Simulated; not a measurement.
Consider W in the bcc (W type) structure (space group Im-3m, No. 229; relaxed with 0.1 eV smearing).

```
CELL_PARAMETERS angstrom
     -1.58442     1.58442     1.58442
      1.58442    -1.58442     1.58442
      1.58442     1.58442    -1.58442
ATOMIC_POSITIONS crystal
  W  0.00000 0.00000 0.00000
```

Cartesian axes are those of the cell as printed.

Level of theory: r2SCAN, no spin-orbit coupling.

Strains are applied to the cell and any free atomic positions relax.

One change was made to it. Results:

```tsv
quantity	base	after
energy relative to the base (free energy F)	0 meV/atom	+26 meV/atom
shortest interatomic distance	2.744 Å	2.717 Å
```

Problem. Name the change that was made.
(A) uniaxial strain ε_zz = −3.00 %
(B) uniaxial strain ε_zz = −2.00 %
(C) uniaxial strain ε_zz = −1.00 %
(D) uniaxial strain ε_zz = −2.50 %
(E) uniaxial strain ε_zz = −0.50 %

Solution. A, uniaxial strain ε_zz = −3.00 %. For comparison, the energy relative to the base in the other runs: uniaxial strain ε_zz = −1.00 % gives +2.8 meV/atom; uniaxial strain ε_zz = −0.50 % gives +0.7 meV/atom; uniaxial strain ε_zz = −2.50 % gives +18 meV/atom; uniaxial strain ε_zz = −2.00 % gives +11 meV/atom.

No phonon test of stability was made. All final runs are without spin polarisation.
